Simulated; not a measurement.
# Cs2AgBiBr6, pressure series

The parent structure is Cs₂AgBiBr₆ (space group Fm-3m, No. 225; a = 11.343 Å).

Cell and atoms are relaxed at each pressure.

The values are results of r2SCAN, PAW, 500 eV (scalar-relativistic without spin-orbit coupling), not measurements.

| change | smallest direct gap | width of the top valence band | band gap | volume per atom | hole mass |
|---|---|---|---|---|---|
| base | 2.70 eV | 1.24 eV | 1.67 eV | 36.49 Å³ | 0.20 mₑ along k, 0.76 mₑ across (at X) |
| pressure −2 GPa | 2.72 eV | 0.93 eV | 1.88 eV | 40.92 Å³ | 0.25 mₑ along k, 0.99 mₑ across (at X) |
| pressure −1 GPa | 2.71 eV | 1.11 eV | 1.76 eV | 38.23 Å³ | 0.22 mₑ along k, 0.84 mₑ across (at X) |
| pressure 1.8 GPa | 2.70 eV | 1.44 eV | 1.56 eV | 34.34 Å³ | 0.17 mₑ along k, 0.68 mₑ across (at X) |
| pressure 4.2 GPa | 2.74 eV | 1.65 eV | 1.43 eV | 32.32 Å³ | 0.16 mₑ along k, 0.61 mₑ across (at X) |
| pressure 9 GPa | 2.72 eV | 1.99 eV | 1.24 eV | 29.66 Å³ | 0.13 mₑ along k, 0.54 mₑ across (at X) |
| pressure 18 GPa | 2.62 eV | 2.43 eV | 0.95 eV | 26.63 Å³ | 0.11 mₑ along k, 0.46 mₑ across (at X) |
| pressure 30 GPa | 2.36 eV | 2.90 eV | 0.62 eV | 24.16 Å³ | 0.089 mₑ along k, 0.39 mₑ across (at X) |
| pressure 45 GPa | 2.04 eV | 3.31 eV | 0.25 eV | 22.12 Å³ | 0.073 mₑ along k, 0.34 mₑ across (at X) |
| pressure 60 GPa | – | – | zero | 20.67 Å³ | – |

The mesh was chosen for an insulator and is coarse for the gapless case. With Bi present, leaving out spin-orbit coupling can change the band edges. Load acts through the strain it causes; cell and atoms are relaxed under it. Effective masses come from finite differences of ±0.01 Å⁻¹. Along k means along the line from Γ to the band edge. Whether these cells are dynamically stable was not tested. No other phases were tried under pressure. No Hubbard U is applied, and correlation can decide whether such a compound is a metal. The final runs are not spin-polarised. The zero or small gap of Cs2AgBiBr6 under pressure 45 GPa and Cs2AgBiBr6 under pressure 60 GPa can change with the level of theory.
